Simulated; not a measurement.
BaS₃ (P-42₁m, No. 113), treated with PBE0+SOC (PAW).

Settings: plane-wave cutoff 460 eV, 4×4×6 k mesh (along the axes of the cell as run), Fermi–Dirac smearing 0.01 eV, PAW data made under PBE.

Cell (measured lattice):

```
CELL_PARAMETERS angstrom
      6.87100     0.00000     0.00000
      0.00000     6.87100     0.00000
      0.00000     0.00000     4.16810
ATOMIC_POSITIONS crystal
  Ba 0.00000 0.00000 0.00000
  Ba 0.50000 0.50000 0.00000
  S  0.00000 0.50000 0.20600
  S  0.50000 0.00000 0.79400
  S  0.17970 0.32030 0.47600
  S  0.67970 0.17970 0.52400
  S  0.32030 0.82030 0.52400
  S  0.82030 0.67970 0.47600
```

Problem. Estimate the band gap that the calculation returns.

Solution. 
- band gap: 3.17 eV (direct)

Note: cell and atoms aren't relaxed at this level (largest force component 0.24 eV/Å, pressure 0.3 GPa).

Static lattice: no zero-point or thermal effects.

Computing time: around 100 core-minutes (rough).
